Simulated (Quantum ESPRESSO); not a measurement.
Parameter sweep on ZrO₂ (P4_2/nmc, 6 atoms in the cell)

```
ZrO2
1.0
    3.55625     0.00000     0.00000
    0.00000     3.55625     0.00000
    0.00000     0.00000     5.16141
Zr O
2 4
Direct
  0.00000   0.00000   0.00000
  0.50000   0.50000   0.50000
  0.00000   0.50000   0.30177
  0.00000   0.50000   0.80177
  0.50000   0.00000   0.19823
  0.50000   0.00000   0.69823
```

Base run A: Quantum ESPRESSO with PBE, GBRV 1.5 ultrasoft (PBE) pseudopotentials, self-consistent single point.

Its settings: ecutwfc = 40 Ry; ecutrho = 320 Ry; occupations = smearing; smearing = fd; degauss = 0.000734986 Ry; potentials = {Zr: zr_pbe_v1.uspp.F.UPF, O: o_pbe_v1.2.uspp.F.UPF}; K_POINTS = automatic 9 9 7 0 0 0; conv_thr = 1e-09 Ry; mixing_beta = 0.7.

The starting cell comes from a database of computed structures (which also holds hypothetical and non-ambient phases and stackings), without a prior relaxation at this level. Its lattice was rescaled by a random factor within 2.5 % of one. In the base run, with a pressure of about 14 GPa the cell is away from its equilibrium volume at this level.

A dash stands where there is no value to compare (another energy zero or no entropy term, no result, no spin, no clean gap, or a mesh too coarse for one). 

Runs:
- B: HUBBARD: default → ortho-atomic; U Zr-4d 1 eV [PBE+U]
- C: HUBBARD: default → ortho-atomic; U Zr-4d 2 eV [PBE+U]
- D: HUBBARD: default → ortho-atomic; U Zr-4d 3 eV [PBE+U]
- E: HUBBARD: default → ortho-atomic; U Zr-4d 4 eV [PBE+U]
- F: HUBBARD: default → ortho-atomic; U Zr-4d 5 eV [PBE+U]
- G: HUBBARD: default → ortho-atomic; U Zr-4d 6 eV [PBE+U]
- H: HUBBARD: default → ortho-atomic; U Zr-4d 7 eV [PBE+U]
- I: HUBBARD: default → ortho-atomic; U Zr-4d 8 eV [PBE+U]

```json
[
 {"run": "A", "pressure (GPa)": "13.54", "largest force (eV/Å)": "0.193", "gap on the mesh (eV)": "4.174", "Hubbard energy (eV/atom)": "–"},
 {"run": "B", "pressure (GPa)": "14.79", "largest force (eV/Å)": "0.265", "gap on the mesh (eV)": "4.381", "Hubbard energy (eV/atom)": "0.276"},
 {"run": "C", "pressure (GPa)": "16.11", "largest force (eV/Å)": "0.339", "gap on the mesh (eV)": "4.601", "Hubbard energy (eV/atom)": "0.543"},
 {"run": "D", "pressure (GPa)": "17.49", "largest force (eV/Å)": "0.414", "gap on the mesh (eV)": "4.833", "Hubbard energy (eV/atom)": "0.800"},
 {"run": "E", "pressure (GPa)": "18.94", "largest force (eV/Å)": "0.491", "gap on the mesh (eV)": "5.077", "Hubbard energy (eV/atom)": "1.048"},
 {"run": "F", "pressure (GPa)": "20.46", "largest force (eV/Å)": "0.569", "gap on the mesh (eV)": "5.333", "Hubbard energy (eV/atom)": "1.285"},
 {"run": "G", "pressure (GPa)": "22.05", "largest force (eV/Å)": "0.648", "gap on the mesh (eV)": "5.601", "Hubbard energy (eV/atom)": "1.512"},
 {"run": "H", "pressure (GPa)": "23.70", "largest force (eV/Å)": "0.727", "gap on the mesh (eV)": "5.881", "Hubbard energy (eV/atom)": "1.728"},
 {"run": "I", "pressure (GPa)": "25.42", "largest force (eV/Å)": "0.807", "gap on the mesh (eV)": "6.171", "Hubbard energy (eV/atom)": "1.933"}
]
```

Run G against A: The pressure goes from 13.54 to 22.05 GPa, the largest force goes from 0.193 to 0.648 eV/Å and the gap on the mesh goes from 4.174 to 5.601 eV.

Run H against A: The pressure goes from 13.54 to 23.70 GPa, the largest force goes from 0.193 to 0.727 eV/Å and the gap on the mesh goes from 4.174 to 5.881 eV.

Run D against A: The pressure goes from 13.54 to 17.49 GPa, the largest force goes from 0.193 to 0.414 eV/Å and the gap on the mesh goes from 4.174 to 4.833 eV.
